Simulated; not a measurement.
A 145-atom cell of Si interstitial in TiSi2 (Cmcm), charge 0, off equilibrium (a step of a relaxation). Method: PBE, PAW (plane waves to 420 eV). 3×3×4 shifted k-points, no spin polarisation. The relaxation began from host sites. No random moves were made, so the site's symmetry is held. Other starts of this defect can end lower.

```
145
Lattice="14.186 0.000 0.000 0.000 13.563 0.000 0.000 0.000 10.740" Properties=species:S:1:pos:R:3 pbc="T T T"
Ti     0.000     1.383     2.688
Ti     0.000    12.109     0.895
Ti     1.794     5.326     0.895
Ti     1.739     8.216     2.646
Si     0.000     3.345     0.895
Si     0.000     5.824     2.767
Si     0.000     7.136     0.895
Si     0.000    10.286     2.954
Si     1.775     0.811     0.895
Si     1.779     3.366     2.694
Si     2.052    10.284     0.895
Si     1.785    12.776     2.690
Ti     0.000     1.387     6.265
Ti     0.000    12.214     4.513
Ti     1.792     5.364     4.492
Ti     1.772     8.185     6.265
Si     0.000     3.370     4.483
Si     0.000     5.963     6.265
Si     0.000     7.557     4.468
Si     0.000    10.182     6.265
Si     1.786     0.819     4.477
Si     1.781     3.379     6.265
Si     1.824    10.183     4.518
Si     1.801    12.776     6.265
Ti     0.000     1.383     9.842
Ti     0.000    12.214     8.016
Ti     1.792     5.364     8.038
Ti     1.739     8.216     9.884
Si     0.000     3.370     8.046
Si     0.000     5.824     9.763
Si     0.000     7.557     8.062
Si     0.000    10.286     9.575
Si     1.786     0.819     8.053
Si     1.779     3.366     9.836
Si     1.824    10.183     8.012
Si     1.785    12.776     9.839
Ti     3.554     1.395     2.685
Ti     3.592    12.215     0.895
Ti     5.315     5.384     0.895
Ti     5.323     8.189     2.687
Si     3.558     3.368     0.895
Si     3.548     5.974     2.691
Si     3.558     7.571     0.895
Si     3.597    10.191     2.732
Si     5.334     0.817     0.895
Si     5.323     3.399     2.687
Si     5.338    10.173     0.895
Si     5.338    12.776     2.692
Ti     3.557     1.401     6.265
Ti     3.566    12.172     4.480
Ti     5.320     5.385     4.475
Ti     5.322     8.182     6.265
Si     3.556     3.381     4.476
Si     3.558     5.989     6.265
Si     3.538     7.590     4.466
Si     3.589    10.179     6.265
Si     5.328     0.817     4.478
Si     5.324     3.401     6.265
Si     5.349    10.169     4.486
Si     5.330    12.771     6.265
Ti     3.554     1.395     9.845
Ti     3.566    12.172     8.050
Ti     5.320     5.385     8.055
Ti     5.323     8.189     9.842
Si     3.556     3.381     8.053
Si     3.548     5.974     9.839
Si     3.538     7.590     8.063
Si     3.597    10.191     9.798
Si     5.328     0.817     8.052
Si     5.323     3.399     9.843
Si     5.349    10.169     8.044
Si     5.338    12.776     9.838
Ti     7.093     1.413     2.688
Ti     7.093    12.173     0.895
Ti     8.870     5.384     0.895
Ti     8.863     8.189     2.687
Si     7.093     3.393     0.895
Si     7.093     5.980     2.683
Si     7.093     7.588     0.895
Si     7.093    10.186     2.685
Si     8.851     0.817     0.895
Si     8.863     3.399     2.687
Si     8.848    10.173     0.895
Si     8.847    12.776     2.692
Ti     7.093     1.411     6.265
Ti     7.093    12.169     4.481
Ti     8.866     5.385     4.475
Ti     8.863     8.182     6.265
Si     7.093     3.394     4.476
Si     7.093     5.978     6.265
Si     7.093     7.583     4.476
Si     7.093    10.178     6.265
Si     8.858     0.817     4.478
Si     8.861     3.401     6.265
Si     8.837    10.169     4.486
Si     8.856    12.771     6.265
Ti     7.093     1.413     9.841
Ti     7.093    12.169     8.049
Ti     8.866     5.385     8.055
Ti     8.863     8.189     9.842
Si     7.093     3.394     8.054
Si     7.093     5.980     9.847
Si     7.093     7.583     8.054
Si     7.093    10.186     9.845
Si     8.858     0.817     8.052
Si     8.863     3.399     9.843
Si     8.837    10.169     8.044
Si     8.847    12.776     9.838
Ti    10.631     1.395     2.685
Ti    10.593    12.215     0.895
Ti    12.392     5.326     0.895
Ti    12.447     8.216     2.646
Si    10.627     3.368     0.895
Si    10.638     5.974     2.691
Si    10.628     7.571     0.895
Si    10.589    10.191     2.732
Si    12.410     0.811     0.895
Si    12.406     3.366     2.694
Si    12.133    10.284     0.895
Si    12.401    12.776     2.690
Ti    10.628     1.401     6.265
Ti    10.619    12.172     4.480
Ti    12.394     5.364     4.492
Ti    12.414     8.185     6.265
Si    10.629     3.381     4.476
Si    10.628     5.989     6.265
Si    10.647     7.590     4.466
Si    10.596    10.179     6.265
Si    12.400     0.819     4.477
Si    12.405     3.379     6.265
Si    12.362    10.183     4.518
Si    12.385    12.776     6.265
Ti    10.631     1.395     9.845
Ti    10.619    12.172     8.050
Ti    12.394     5.364     8.038
Ti    12.447     8.216     9.884
Si    10.629     3.381     8.053
Si    10.638     5.974     9.839
Si    10.647     7.590     8.063
Si    10.589    10.191     9.798
Si    12.400     0.819     8.053
Si    12.406     3.366     9.836
Si    12.362    10.183     8.012
Si    12.401    12.776     9.839
Si     0.000     9.347     0.895
```

Q: Which atoms (counted from 1) feel the largest forces, and how much energy is released by the end of this relaxation?

A: 
```tsv
atom	Fx	Fy	Fz	size (eV/Å)
Si11	0.18	0.04	0.00	0.19
Si119	-0.18	0.04	0.00	0.19
Si32	0.00	0.04	-0.18	0.19
Si8	0.00	0.04	0.18	0.19
Si30	0.00	-0.16	-0.04	0.16
Si6	0.00	-0.16	0.04	0.16
```
Relaxation lowers the energy by 0.014 eV.
